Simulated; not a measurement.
Given:

```
MgTe
1.0
    0.00000     3.21920     3.21920
    3.20729     0.00000     3.21920
    3.20729     3.21920     0.00000
Mg Te
1 1
Direct
  0.00000   0.00000   0.00000
  0.25000   0.25000   0.25000
```

No spin polarisation.

The values are results of PBEsol, PAW, 420 eV (no spin-orbit coupling), earlier PAW set, not measurements. Settings: 9×9×9 k-points, 0.05 eV Fermi–Dirac smearing.

### Question
Predict the valence-band top at Γ and band gap.

### Answer
The valence-band top at Γ (three highest levels, from the VBM) is 0.00, -0.01, -0.01 eV and the band gap is 2.36 eV.

Spin-orbit coupling, missing from the scalar runs, can matter with Te. The cells carry an imposed strain or load. Whether these cells are dynamically stable was not tested. The cell was made from MgTe in the zinc blende structure (space group F-43m, No. 216) by this change: uniaxial strain ε_xx = −0.37 %.
